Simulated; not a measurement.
## Unnamed-code run on Cs2KMoF6 (Fm-3m, 10 atoms in the cell): self-consistent single point

Method: r2SCAN+U, default PAW files made with PBE (plane waves; the unnamed code).

The input file:

Unnamed-code input:
```yaml
crystal:
  lattice:
    - [0.00000000, 4.70736500, 4.70736500]
    - [4.70736500, 0.00000000, 4.70736500]
    - [4.70736500, 4.70736500, 0.00000000]
  atoms:
    - { symbol: K, position: [0.50000000, 0.50000000, 0.50000000] }
    - { symbol: Cs, position: [0.75000000, 0.75000000, 0.75000000] }
    - { symbol: Cs, position: [0.25000000, 0.25000000, 0.25000000] }
    - { symbol: Mo, position: [0.00000000, 0.00000000, 0.00000000], spin: 2.0 }
    - { symbol: F, position: [0.77614000, 0.22386000, 0.77614000] }
    - { symbol: F, position: [0.22386000, 0.77614000, 0.22386000] }
    - { symbol: F, position: [0.77614000, 0.22386000, 0.22386000] }
    - { symbol: F, position: [0.22386000, 0.77614000, 0.77614000] }
    - { symbol: F, position: [0.77614000, 0.77614000, 0.22386000] }
    - { symbol: F, position: [0.22386000, 0.22386000, 0.77614000] }
basis:
  ecutwfc: 36.7 Ry
kpoints:
  mp_grid:
    grid: [3, 3, 3]
hamiltonian:
  xc: r2scan
  pseudopotentials:
    kind: paw
  hubbard:
    sites:
      - { species: Mo, l: d, u_eff: 4.38 }
magnetization:
  spin_polarized: true
scf:
  occupations:
    method: fermi_dirac
    width: 0.0015 Ry
output:
  forces: true
  eigenvalues: true
  stress: true
```

The program printed (abridged):

```
WARN basis.ecutwfc = 499.3289376138798 eV is below the records' recommended cutoff, and the density's cutoff is lower with it unless basis.ecutrho_ratio is …
WARN dft: RAYON_NUM_THREADS=1 ignored (pool sized by the plan → 1); use --threads N
K: projections on atomic orbitals take those of the free atom [Ne] 3s2 3p6 4s1, of charge +0.00 (hamiltonian.pseudopotentials.projection_atoms) …
Cs: projections on atomic orbitals take those of the free atom [Kr 4d10] 5s2 5p6 6s1, of charge +0.00 (hamiltonian.pseudopotentials.projection_atoms) …
Mo: projections on atomic orbitals take those of the free atom [Ar 3d10] 4s2 4p6 4d5 5s1, of charge +0.00 (hamiltonian.pseudopotentials.projection_atoms) …
F: projections on atomic orbitals take those of the free atom [He] 2s2 2p5, of charge +0.00 (hamiltonian.pseudopotentials.projection_atoms) …
Pseudopotentials: kind: paw
Pseudopotential: K, paw, valence charge 9
Pseudopotential: Cs, paw, valence charge 9
Pseudopotential: Mo, paw, valence charge 14
Pseudopotential: F, paw, valence charge 7
Crystal: 10 atoms, lattice volume = 208.624 Å³
Basis set: ecut = 499.3289376138798 eV, 5209 PW (Γ), exchange–correlation on 200×200×200 points (64 copies of the dense FFT grid, shifted against one another)
Bands: 53, of which v1, the nominal top of the filled ones, is band 42 counted from 1 (41 counted from 0)
Symmetry: 48 space group operations
Space group: Fm-3m (ITA 225), of the structure as read, at distance tolerance 5.9e-5 Å
Magnetic group: BNS 225.116 (UNI 1618), of the structure as read, at distance tolerance 5.9e-5 Å
k-points: 4 of 27
PAW frozen core: K, regenerated for the run's functional
PAW frozen core: Cs, regenerated for the run's functional
PAW frozen core: Mo, regenerated for the run's functional
PAW frozen core: F, regenerated for the run's functional
Initial density: superposition of atomic densities (chi_scale 0.1, normalization cell, long waves kept (reshape's long-wave potential 0.02 eV rms))
Starting moments: Σ|m| = 2 μB on 1 of 10 sites
Initial wavefunctions: pseudopotential atomic-orbital guess
Eigensolver: davidson
Functional: x = r2scan, c = r2scan; τ floored in thin density (d = 2e-4 eV/Å³)
SCF iter   1: F=—  HF=-22754.587761 eV  |F-HF|=—  |Δ(HF+E_count)|=         —  Δρ=5.91e-2 (↑5.91e-2 ↓5.70e-2)  dr2=2.41e1  dr2_τ=1.60e-1  dr2_m=5.57e-1  M=3.000 μB ∫|m|=3.214 μB  β_m=1.00  ethr=3.10e-3  ⟨swp⟩=10.8  Hψ=2000  notcnv=0
all-band conjugate gradients solve this SCF's bands
preconditioner: auto → Resta (q_TF=auto, 2.340 Å⁻¹)
spin=Collinear: Resta preconditioning applied to the charge; magnetization (m = ρ↑ − ρ↓) channel mixes plain (no charge-response kernel on spin).
SCF iter   2: F=—  HF=-22751.403456 eV  |F-HF|=—  |Δ(HF+E_count)|=    3.18e0  Δρ=2.09e-2 (↑2.09e-2 ↓2.01e-2)  dr2=6.19e0  dr2_τ=8.04e-2  dr2_m=2.36e-2  M=3.000 μB ∫|m|=3.185 μB  β_m=1.00  ethr=3.10e-3  ⟨swp⟩=3.9  Hψ=958  notcnv=0  defer=32  κ⁻¹=1.0e0(r=1)
   [... lines left out ...]
SCF iter  12: F=—  HF=-22750.297051 eV  |F-HF|=—  |Δ(HF+E_count)|=   4.43e-6  Δρ=3.66e-5 (↑3.66e-5 ↓3.57e-5)  dr2=8.32e-6  dr2_τ=1.77e-7  dr2_m=1.10e-8  M=3.000 μB ∫|m|=3.100 μB  β_m=1.20  ethr=2.36e-8  ⟨swp⟩=2.0  Hψ=727  notcnv=0  defer=32  κ⁻¹=7.7e-5(r=6)
SCF iter  13: F=—  HF=-22750.297053 eV  |F-HF|=—  |Δ(HF+E_count)|=   1.96e-6  Δρ=1.26e-5 (↑1.26e-5 ↓1.26e-5)  dr2=1.06e-6  dr2_τ=2.53e-8  dr2_m=2.47e-9  M=3.000 μB ∫|m|=3.100 μB  β_m=1.20  ethr=1.00e-8  ⟨swp⟩=2.5  Hψ=724  notcnv=0  defer=32  κ⁻¹=1.8e-5(r=7)
SCF iter  14: F=—  HF=-22750.297053 eV  |F-HF|=—  |Δ(HF+E_count)|=   3.44e-7  Δρ=6.59e-6 (↑6.42e-6 ↓6.59e-6)  dr2=2.60e-7  dr2_τ=6.65e-9  dr2_m=3.15e-10  M=3.000 μB ∫|m|=3.100 μB  β_m=1.20  ethr=1.28e-9  ⟨swp⟩=2.5  Hψ=724  notcnv=0  defer=32  κ⁻¹=2.1e-6(r=8)
SCF iter  15: F=-22750.297053 eV  HF=-22750.297053 eV  |F-HF|=7.44e-9  |Δ(HF+E_count)|=   1.42e-7  Δρ=2.25e-6 (↑2.14e-6 ↓2.25e-6)  dr2=3.02e-8  dr2_τ=9.83e-10  dr2_m=2.09e-9  M=3.000 μB ∫|m|=3.100 μB  ethr=1.20e-10  ⟨swp⟩=13.0  Hψ=2008  notcnv=0
SCF 1 converged in 15 iterations: F = -22750.297053 eV  dr2 = 3.02e-8
Stability not checked (another_mixer)
SCF converged after 15 iterations
Magnetization: 3.0000 μB (43.0000 up, 40.0000 down)
Absolute magnetization: 3.1084 μB (∫|ρ↑−ρ↓|, with the PAW one-centre terms)
Spin contamination: 0.0079 ħ² per cell (⟨S²⟩ above its minimum at these occupations)
Per-site moments (μB) at R_I (Å): [(-0.0006466309010940863, 1.0724107111575), (-0.0003231246844609106, 1.3767992141678442), (-0.0003231246844608983, 1.376799214167844), (1.8236192454020292, 0.8693773513424998), (0.02265867768464309, [...]
Free energy (F): -22750.297053 eV
Harris-Foulkes:  -22750.297053 eV  (|F-HF|=7.44e-9)
Internal energy: -22750.297053 eV  (E = F + TS)
E sigma→0 (E₀):  -22750.297053 eV
Fermi energy:    6.145642 eV
--- Per-component energies (eV) ---
  E_band       = -702.577479
  E_kinetic    = 2223.533986
  E_local      = -7029.840170  (includes V_loc(G=0)·N_el)
  E_nonlocal   = 651.969573
  E_hartree    = 2702.391886
  E_xc         = -1114.396750
  E_vxc        = -1417.153926  (∫ρ·V_xc dr)
  E_hubbard    = 1.990405  (on-site DFT+U / exact-exchange correction)
  E_vhub       = -4.819648  (the Hubbard potential's part of the band-sum identity)
  E_paw        = -15409.389896  (= ΣΔE_a)
  E_vpaw       = -624.634064  (= ΣTr[D̂ρ^β])
  E_aug_tail   = 0.006349  (compensation charges beyond the density's cutoff)
  E_vtau       = 93.576003  (kinetic-family band-sum trace: ∫τ·v_τ [+ j·A + Jᵃ·Aᵃ] dr)
  E_ewald      = -4776.056455
  E_core_change = -0.505979  (= ΣΔE_core)
  E_smearing   = -0.000000  (= −TS)
  E_closure    = 0.000000  (closes the sum)
  Σ components = -22750.297053   (vs F -22750.297053, Δ=0.00e0)
--- Forces (eV/Å), atoms counted from 1 ---
  atom   1  K      0.00000000    -0.00000000    -0.00000000
  atom   2  Cs    -0.00000000    -0.00000000    -0.00000000
  atom   3  Cs     0.00000000     0.00000000     0.00000000
  atom   4  Mo    -0.00000000    -0.00000000     0.00000000
   [... lines left out ...]
       -2.708474       0.000000      -0.000000
        0.000000      -2.708474      -0.000000
       -0.000000      -0.000000      -2.708474
  P = ⅓ Tr σ = -2.7085 GPa (-27.085 kbar)
  The stress holds the Pulay correction. Without it, at fixed plane waves, as pw.x and ABINIT print it: P = -2.7754 GPa
--- Band table (eV; the first three rows and the last of 8) ---
  k-point 0 ↑: bands = ["-59.0142", "-32.5009", "-32.5009", "-32.5009", "-24.9720", "-19.1382", "-18.9093", "-18.9093", "-18.8414", "-18.8414", "-18.8414", "-16.5607", "-16.5564", "-7.7451", "-7.7451", "-7.7451", "-3.4960", "-3.4960", "-3.4960", [...]
  k-point 1 ↑: bands = ["-59.0142", "-32.5009", "-32.5009", "-32.5009", "-24.9718", "-19.1334", "-18.9200", "-18.9200", "-18.8395", "-18.8301", "-18.8301", "-16.5722", "-16.5670", "-7.7498", "-7.7497", "-7.7497", "-3.3492", "-3.3492", "-3.1901", [...]
  k-point 2 ↑: bands = ["-59.0142", "-32.5009", "-32.5009", "-32.5009", "-24.9712", "-19.1218", "-18.9181", "-18.9093", "-18.8431", "-18.8431", "-18.8387", "-16.5768", "-16.5701", "-7.7466", "-7.7447", "-7.7447", "-3.3160", "-3.3160", "-3.1396", [...]
  k-point 3 ↓: bands = ["-56.8646", "-30.0454", "-30.0454", "-30.0454", "-24.9720", "-19.0743", "-18.8751", "-18.8696", "-18.7862", "-18.7744", "-18.7679", "-16.5704", "-16.5696", "-7.7499", "-7.7497", "-7.7422", "-3.2102", "-3.1934", "-3.1337", [...]
Occupation matrices written to occupation_matrices
```

The run converged in 15 iterations.

The starting cell comes from a database of computed structures (which also holds hypothetical and non-ambient phases and stackings), without a prior relaxation at this level. With one magnetic atom in the cell only a parallel order is possible. With U or open f shells several self-consistent states can exist. The unnamed code's pressure includes its estimate of the finite-basis (Pulay) stress. The cutoff lies below the one recommended for these files.

These are the values that this program gave, and no reference: magnets with a U can end in a higher state.

Cost on one core of a shared machine: roughly 30 s.
